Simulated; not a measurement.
A run: SiO2 with a change (pressure 1.5 GPa); PBEsol (PAW; 420 eV plane waves; spin-orbit coupling left out).

Input:

Input:
```yaml
crystal:
  lattice:
    - [2.4492293923, -4.3973888022, 0]
    - [2.4492293923, 4.3973888022, 0]
    - [0, 0, 8.1862661872]
  atoms:
    - { symbol: Si, position: [0.7603396602, 0.4334938823, 0.0628628839] }
    - { symbol: Si, position: [0.2396603398, 0.5665061177, 0.5628628839] }
    - { symbol: Si, position: [0.4334938823, 0.7603396602, 0.9371371161] }
    - { symbol: Si, position: [0.5665061177, 0.2396603398, 0.4371371161] }
    - { symbol: O, position: [0.5594599245, 0.1294149538, 0.9475335722] }
    - { symbol: O, position: [0.4405400755, 0.8705850462, 0.4475335722] }
    - { symbol: O, position: [0.7073626333, 0.7073626333, 0] }
    - { symbol: O, position: [0.2926373667, 0.2926373667, 0.5] }
    - { symbol: O, position: [0.8705850462, 0.4405400755, 0.5524664278] }
    - { symbol: O, position: [0.1294149538, 0.5594599245, 0.0524664278] }
    - { symbol: O, position: [0.3480609766, 0.6519390234, 0.75] }
    - { symbol: O, position: [0.6519390234, 0.3480609766, 0.25] }
basis: { ecutwfc: 420, ecutrho_ratio: 4, xc_grid: 2, fft_grid_basis: typed }
kpoints: { mp_grid: { grid: [6, 6, 4] } }
hamiltonian:
  xc: pbesol
  dispersion: none
  pseudopotentials: { kind: paw }
scf: { occupations: { method: fermi_dirac, width: 0.05 } }
relax: { f_tol: 0.01, max_steps: 60, cell: { stress_tol: 0.02, p_target: 1.5 } }
output: { forces: true, stress: true }
checkpoint: { write: state.ck, write_every: 1000 }
```

Output (explanatory and most iteration lines left out):

```
Relaxation: its limit of steps is 60 (relax.max_steps)
Pseudopotential: Si, paw, valence charge 4
Pseudopotential: O, paw, valence charge 6
Crystal: 12 atoms, lattice volume = 176.336 Å³
Basis set: ecut = 420 eV, 3445 PW (Γ), exchange–correlation on 72×72×120 points (8 copies of the dense FFT grid, shifted against one another)
Bands: 44, of which v1, the nominal top of the filled ones, is band 32 counted from 1 (31 counted from 0)
Symmetry: 4 space group operations
Space group: C2221 (ITA 20), of the structure as read, at distance tolerance 5.6e-5 Å
k-points: 39 of 144 (time reversal used)
Functional: x = pbesol(κ = 0.804, μ = 0.12345679012345678), c = pbesol(β = 0.046)
SCF iter   1: F=—  HF=-6986.474025 eV  |F-HF|=—  |Δ(HF+E_count)|=         —  Δρ=1.07e-2  dr2=1.53e-1  ethr=1.77e-3  ⟨swp⟩=7.4  Hψ=9247  notcnv=0  defer=41
SCF iter   2: F=—  HF=-6986.432158 eV  |F-HF|=—  |Δ(HF+E_count)|=   4.19e-2  Δρ=1.55e-3  dr2=1.47e-3  ethr=2.40e-4  ⟨swp⟩=2.6  Hψ=3258  notcnv=0  defer=204
SCF 1 converged in 7 iterations: F = -6986.433048 eV  dr2 = 1.60e-8
relax step   1: F+E_penalty+E_count = -6986.43304819 eV  Δ(F+E_penalty+E_count) = +0.000e0 eV  max|allowed force component| = 2.555e-4 eV/Å  Δτ_max = 0.0000 Å  P = +0.697 GPa  Ω = 176.336 Å³  (7 SCF iters, dr2 threshold 1.00e-7 eV, accepted)
[... steps on the carried basis left out ...]
relax step  12: F+E_penalty+E_count = -6986.38803917 eV  Δ(F+E_penalty+E_count) = +6.330e-4 eV  max|allowed force component| = 5.996e-4 eV/Å  Δτ_max = 0.0000 Å  P = +1.499 GPa  Ω = 169.666 Å³  stress off target by 3.58e-3 GPa  SCF on the basis re-selected at this cell (its energy is not comparable with the rows above)  (5 SCF iters)
SCF converged after 5 iterations
Free energy (F): -6986.388039 eV
Internal energy: -6986.388039 eV  (E = F + TS)
E sigma→0 (E₀):  -6986.388039 eV
Fermi energy:    4.279191 eV
--- Forces (eV/Å), atoms counted from 1 ---
  atom   1  Si     0.00036083     0.00050967    -0.00059965
  atom   2  Si    -0.00036083    -0.00050967    -0.00059965
  atom   3  Si     0.00036083    -0.00050967     0.00059965
  atom   4  Si    -0.00036083     0.00050967     0.00059965
  atom   5  O      0.00022260     0.00002794     0.00008841
  atom   6  O     -0.00022260    -0.00002794     0.00008841
  atom   7  O     -0.00026873     0.00000000     0.00000000
  atom   8  O      0.00026873     0.00000000     0.00000000
  atom   9  O     -0.00022260     0.00002794    -0.00008841
  atom  10  O      0.00022260    -0.00002794    -0.00008841
  atom  11  O      0.00000000    -0.00037958     0.00000000
  atom  12  O      0.00000000     0.00037958     0.00000000
--- Stress (GPa, compression-positive) ---
        1.496421       0.000000       0.000000
        0.000000       1.499724       0.000000
        0.000000       0.000000       1.499844
  P = ⅓ Tr σ = 1.4987 GPa (14.987 kbar)
--- Relaxed structure (9 steps of the walk, 9 accepted, 3 SCFs on fresh bases) ---
  cell:  # Å, volume = 169.6660 Å³
    - [2.405343938893506, -4.371684578517007, 4.40870357334573e-18]
    - [2.405343938893506, 4.371684578517007, 4.408703573345727e-18]
    - [1.473558218161677e-17, -3.480781593231065e-33, 8.067495593696222]
  atoms:
    - { symbol: Si, position: [0.7740442687684009, 0.4488076912279272, 0.0630718375144554] }
    - { symbol: Si, position: [0.2259557312315989, 0.5511923087720727, 0.5630718375144556] }
    - { symbol: Si, position: [0.4488076912279272, 0.7740442687684009, 0.9369281624855446] }
    - { symbol: Si, position: [0.5511923087720727, 0.2259557312315989, 0.4369281624855447] }
    - { symbol: O, position: [0.5732097830411103, 0.14739709366904624, 0.9406052400805067] }
    - { symbol: O, position: [0.42679021695888986, 0.8526029063309538, 0.44060524008050683] }
    - { symbol: O, position: [0.733190090156172, 0.733190090156172, -8.92111723022624e-19] }
    - { symbol: O, position: [0.26680990984382813, 0.26680990984382813, 0.5] }
    - { symbol: O, position: [0.8526029063309538, 0.42679021695888986, 0.5593947599194934] }
    - { symbol: O, position: [0.14739709366904624, 0.5732097830411103, 0.059394759919493244] }
    - { symbol: O, position: [0.35157847594694713, 0.6484215240530529, 0.7500000000000001] }
    - { symbol: O, position: [0.6484215240530529, 0.35157847594694713, 0.25] }
```

Load acts through the strain it causes; cell and atoms are relaxed under it. Whether these cells are dynamically stable was not tested. The cell was made from SiO2 (space group C222_1, No. 20) by this change: pressure 1.5 GPa.
